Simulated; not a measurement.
Start of a relaxation of rock-salt NbN (0 0 1) on rock-salt MgO (0 0 1) (film strained to the substrate, started from cuts of the bulks and a machine-learned relaxation; slabs Mg8O8 and N6Nb6, which can lie off the formulas), prepared with a machine-learned potential:

```
CELL_PARAMETERS angstrom
      3.00777     0.00000    -0.02358
      0.00000     3.00777     0.04807
      0.25933    -0.50636    31.42496
ATOMIC_POSITIONS crystal
  Mg 0.99013 0.18436 0.10936
  Mg 0.49420 0.68817 0.04091
  Mg 0.98646 0.17358 0.24477
  Mg 0.48756 0.67905 0.17708
  Mg 0.98550 0.17676 0.38035
  Mg 0.48585 0.67233 0.31257
  Mg 0.98349 0.20061 0.51662
  Mg 0.48493 0.68647 0.44810
  O  0.49029 0.68454 0.10986
  O  0.99460 0.18932 0.04186
  O  0.48653 0.67378 0.24481
  O  0.98777 0.17919 0.17720
  O  0.48553 0.67723 0.38020
  O  0.98592 0.17275 0.31250
  O  0.48349 0.70171 0.51559
  O  0.98493 0.18674 0.44758
  N  0.47936 0.74421 0.67056
  N  0.98240 0.21878 0.58498
  N  0.50829 0.72614 0.82343
  N  0.97791 0.24742 0.73424
  N  0.50012 0.69390 0.97279
  N  0.00250 0.20781 0.88724
  Nb 0.97935 0.24402 0.66036
  Nb 0.48237 0.71773 0.59618
  Nb 0.01051 0.22730 0.81126
  Nb 0.47654 0.74853 0.74626
  Nb 0.00006 0.19327 0.96147
  Nb 0.50247 0.70614 0.89744
```

Computed with PBE (plane waves to 420 eV, PAW). Scalar-relativistic, without spin–orbit coupling; the runs are not spin-polarised. Its k-point mesh 10×10×1, Fermi–Dirac width 0.05 eV.

Held fixed: cell quantities a, b, gamma; free forces relaxed under 0.04 eV/Å.

What does it relax into, and how much energy is released?

The energy falls by 0.260 eV, and the end has space group P4/nmm.

```
CELL_PARAMETERS angstrom
      3.00776     0.00001    -0.02415
      0.00000     3.00776     0.04822
      0.24941    -0.49659    30.91257
ATOMIC_POSITIONS crystal
  Mg 0.98937 0.20004 0.10664
  Mg 0.48940 0.69994 0.03787
  Mg 0.98930 0.20022 0.24435
  Mg 0.48934 0.70016 0.17551
  Mg 0.98919 0.20027 0.38203
  Mg 0.48925 0.70025 0.31320
  Mg 0.98910 0.20018 0.51967
  Mg 0.48915 0.70026 0.45090
  O  0.48940 0.70007 0.10671
  O  0.98941 0.19997 0.03759
  O  0.48931 0.70026 0.24435
  O  0.98936 0.20017 0.17551
  O  0.48920 0.70033 0.38203
  O  0.98925 0.20032 0.31319
  O  0.48910 0.70024 0.51995
  O  0.98915 0.20030 0.45083
  N  0.48916 0.69995 0.67145
  N  0.98905 0.20022 0.58874
  N  0.48930 0.69975 0.82076
  N  0.98915 0.19990 0.73678
  N  0.48942 0.69983 0.96880
  N  0.98931 0.19981 0.88609
  Nb 0.98917 0.19992 0.66181
  Nb 0.48909 0.70013 0.59804
  Nb 0.98930 0.19978 0.81073
  Nb 0.48916 0.69994 0.74680
  Nb 0.98940 0.19984 0.95950
  Nb 0.48930 0.69980 0.89573
```
